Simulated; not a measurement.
# Unnamed-code run on La2O3 (P3m1, 5 atoms in the cell): self-consistent single point

Computed with PBE (plane waves, PAW; the unnamed code).

Input:

Unnamed-code input:
```yaml
crystal:
  lattice:
    - [1.97985000, -3.42920100, 0.00000000]
    - [1.97985000, 3.42920100, 0.00000000]
    - [0.00000000, 0.00000000, 6.16065000]
  atoms:
    - { symbol: La, position_ang: [1.97985000, 1.14306929, 1.57168039] }
    - { symbol: La, position_ang: [1.97985000, -1.14306929, 4.63896945] }
    - { symbol: O, position_ang: [0.00000000, 0.00000000, 0.00000000] }
    - { symbol: O, position_ang: [1.97985000, 1.14306929, 3.98594055] }
    - { symbol: O, position_ang: [1.97985000, -1.14306929, 2.17470945] }
basis:
  ecutwfc: 420.0 eV
kpoints:
  mp_grid: { grid: [7, 7, 4] }
hamiltonian:
  xc: pbe
  pseudopotentials: { kind: paw }
scf:
  occupations: { method: fermi_dirac, width: 0.05 eV }
output:
  forces: true
  eigenvalues: true
  stress: true
```

Log, with long lists cut:

```
WARN the atoms were moved onto the symmetric positions of the space group found under crystal.symmetry.tolerance 1.0e-5 (fractional …
WARN dft: RAYON_NUM_THREADS=1 ignored (pool sized by the plan → 1); use --threads N
Pseudopotentials: kind: paw
Pseudopotential: La, paw, valence charge 11
Pseudopotential: O, paw, valence charge 6
Crystal: 5 atoms, lattice volume = 83.653 Å³
Basis set: ecut = 420 eV, 1677 PW (Γ), exchange–correlation on 54×54×90 points (8 copies of the dense FFT grid, shifted against one another)
Bands: 25, of which v1, the nominal top of the filled ones, is band 20 counted from 1 (19 counted from 0)
Symmetry: 6 space group operations
Space group: P3m1 (ITA 156), of the structure as read, at distance tolerance 4.4e-5 Å
k-points: 28 of 196 (time reversal used)
Initial density: superposition of atomic densities (neutral atoms: chi_scale 0, normalization atom), corrected by the library's trained network
Initial wavefunctions: pseudopotential atomic-orbital guess
Eigensolver: davidson
Functional: x = pbe(κ = 0.804, μ = 0.2195149727645171), c = pbe(β = 0.06672455060314922)
SCF iter   1: F=—  HF=-14212.050478 eV  |F-HF|=—  |Δ(HF+E_count)|=         —  Δρ=2.34e-3  dr2=4.59e-3  ethr=1.77e-3  ⟨swp⟩=5.5  Hψ=3273  notcnv=0
all-band conjugate gradients solve this SCF's bands
preconditioner: auto → Resta (q_TF=auto, 2.413 Å⁻¹)
SCF iter   2: F=—  HF=-14212.051358 eV  |F-HF|=—  |Δ(HF+E_count)|=   8.80e-4  Δρ=1.49e-3  dr2=1.03e-3  ethr=1.15e-5  ⟨swp⟩=2.2  Hψ=1536  notcnv=0  defer=3
SCF iter   3: F=—  HF=-14212.051763 eV  |F-HF|=—  |Δ(HF+E_count)|=   4.05e-4  Δρ=6.87e-4  dr2=3.86e-4  ethr=2.57e-6  ⟨swp⟩=2.0  Hψ=1128  notcnv=0  defer=3
SCF iter   4: F=—  HF=-14212.051971 eV  |F-HF|=—  |Δ(HF+E_count)|=   2.08e-4  Δρ=1.04e-4  dr2=9.21e-6  ethr=9.64e-7  ⟨swp⟩=2.6  Hψ=1112  notcnv=0  defer=3
SCF iter   5: F=—  HF=-14212.051921 eV  |F-HF|=—  |Δ(HF+E_count)|=   5.00e-5  Δρ=7.42e-5  dr2=4.15e-6  ethr=2.30e-8  ⟨swp⟩=2.0  Hψ=1166  notcnv=0  defer=3
SCF iter   6: F=—  HF=-14212.051921 eV  |F-HF|=—  |Δ(HF+E_count)|=   3.57e-7  Δρ=2.50e-5  dr2=4.31e-7  ethr=1.04e-8  ⟨swp⟩=2.0  Hψ=1122  notcnv=0  defer=3
SCF iter   7: F=-14212.051921 eV  HF=-14212.051921 eV  |F-HF|=4.71e-8  |Δ(HF+E_count)|=   1.13e-7  Δρ=6.19e-6  dr2=3.28e-8  ethr=2.50e-10  ⟨swp⟩=13.2  Hψ=3549  notcnv=0
SCF 1 converged in 7 iterations: F = -14212.051921 eV  dr2 = 3.28e-8
SCF converged after 7 iterations
Free energy (F): -14212.051921 eV
Harris-Foulkes:  -14212.051921 eV  (|F-HF|=4.71e-8)
Internal energy: -14212.051921 eV  (E = F + TS)
E sigma→0 (E₀):  -14212.051921 eV
Fermi energy:    11.352515 eV
--- Per-component energies (eV) ---
  E_band       = -19.149116
  E_kinetic    = 911.022879
  E_local      = -1567.433750  (includes V_loc(G=0)·N_el)
  E_nonlocal   = 336.419639
  E_hartree    = 558.743048
  E_xc         = -503.038292
  E_vxc        = -581.395931  (∫ρ·V_xc dr)
  E_paw        = -11307.738779  (= ΣΔE_a)
  E_vpaw       = -235.254110  (= ΣTr[D̂ρ^β])
  E_aug_tail   = 0.007221  (compensation charges beyond the density's cutoff)
  E_ewald      = -2640.033886
  E_smearing   = -0.000000  (= −TS)
  E_closure    = -0.000000  (closes the sum)
  Σ components = -14212.051921   (vs F -14212.051921, Δ=0.00e0)
--- Forces (eV/Å), atoms counted from 1 ---
  atom   1  La    -0.00000000     0.00000000    -0.57385170
  atom   2  La     0.00000000    -0.00000000     0.40562363
  atom   3  O     -0.00000000     0.00000000    -0.03382752
  atom   4  O      0.00000000    -0.00000000    -0.04955944
  atom   5  O      0.00000000     0.00000000     0.25158999
  max |Σ_I F_I| component: 2.50e-5 eV/Å
--- Stress (GPa, compression-positive) ---
       -0.508894      -0.000000       0.000000
       -0.000000      -0.508894      -0.000000
        0.000000       0.000000       0.588496
  P = ⅓ Tr σ = -0.1431 GPa (-1.431 kbar)
  The stress holds the Pulay correction. Without it, at fixed plane waves, as pw.x and ABINIT print it: P = -0.5701 GPa
--- Band table (eV; the first three rows and the last of 28) ---
  k-point 0: bands = ["-20.4697", "-20.2389", "-7.5011", "-6.3600", "-5.6939", "-3.9478", "-3.9478", "-3.7183", "-3.7183", "-3.6306", "-2.8883", "7.0574", "7.0574", "7.1692", "7.1692", "7.3623", "7.8281", "9.1297", "9.1297", "9.3138", "13.5437", [...]
  k-point 1: bands = ["-20.4412", "-20.2693", "-7.4346", "-6.3647", "-5.8236", "-3.9225", "-3.9225", "-3.7445", "-3.7445", "-3.5052", "-2.9208", "6.8518", "6.8518", "7.0691", "7.3529", "7.3529", "8.1321", "9.0375", "9.1826", "9.1826", "13.7098", [...]
  k-point 2: bands = ["-20.3945", "-20.3179", "-7.3569", "-6.3856", "-5.9389", "-3.8857", "-3.8857", "-3.7822", "-3.7822", "-3.3749", "-2.9676", "6.7474", "6.7474", "6.9099", "7.4327", "7.4327", "8.3298", "8.7464", "9.2401", "9.2401", "13.9550", [...]
  k-point 27: bands = ["-20.2505", "-20.1944", "-7.9547", "-7.8710", "-6.0461", "-4.4760", "-4.0022", "-3.9476", "-3.5419", "-2.4732", "-2.3677", "6.9711", "7.2367", "7.6754", "7.8606", "8.0402", "8.9118", "8.9688", "9.1384", "9.3921", "13.5617", [...]
```

The run converged in 7 iterations.

The starting cell has typed, rounded lattice constants, without a prior relaxation at this level. Its lattice was rescaled by up to half a per cent. One atom was moved a little off its site on purpose. The unnamed code's pressure includes its estimate of the finite-basis (Pulay) stress.
